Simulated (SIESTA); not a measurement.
Troubleshooting SIESTA: a failed run on BaIn2Ir (Cmcm, 8 atoms in the cell). The aim is a self-consistent single point with DFT, GGA PBEsol, numerical atomic orbitals DZP, PseudoDojo PBEsol standard norm-conserving potentials (rewritten from UPF to PSML).

Cell that was meant: a = 6.3221 Å, b = 6.3221 Å, c = 8.2607 Å, α = 90.00°, β = 90.00°, γ = 137.88°.

Part of the input:

```
     4.292873830  -11.149076110    0.000000000
     4.292873830   11.149076110    0.000000000
     0.000000000    0.000000000   15.610449259
AtomicCoordinatesFormat      Ang
%block AtomicCoordinatesAndAtomicSpecies
     2.271691000   -5.260176672    2.065173500  1
     2.271691000    5.260176672    6.195520500  1
```

Output, abridged:

```
reinit: Reading from file input.fdf

reinit: System Name: BaIn2Ir
reinit: System Label: BaIn2Ir

ERROR

FDF module: fdf_bline: block_fdf structure not initialized

     File: fdf.F90
     Line:  2491
Note: The following floating-point exceptions are signalling: IEEE_INVALID_FLAG IEEE_OVERFLOW_FLAG
STOP Stopping Program
```

Q: Read the log: what does the program object to, and what is the fix?

A: The fault is a section without its end line. The block LatticeVectors is opened but never closed, so the parser can't tell where it ends. To fix it, add its %endblock line after the third lattice vector. The program stopped before any SCF iteration.

An input that runs soundly differs in these lines (not the only fix; some lines may just follow from the change or write a value another way):
```diff
+%endblock LatticeVectors
```

With that input, the run converged in 16 iterations: free energy E − TS -14987.2281 eV; Fermi level (on the code's own zero) -4.45 eV; pressure -1.80 GPa; largest force (vector length) 0.417 eV/Å (DFT, GGA PBEsol, numerical atomic orbitals DZP, PseudoDojo PBEsol standard norm-conserving potentials (rewritten from UPF to PSML)).

On the sound input: the starting cell comes from a database of published, mostly measured structures (it also holds non-ambient and calculated ones), without a prior relaxation at this level. Its lattice was rescaled by a random factor within 2.5 % of one. Spin polarisation is off. Values carry the incompleteness of an atom-centred basis. Without a gap this mesh is coarse (it stands for a supercell whose shortest vector is 18 Å).
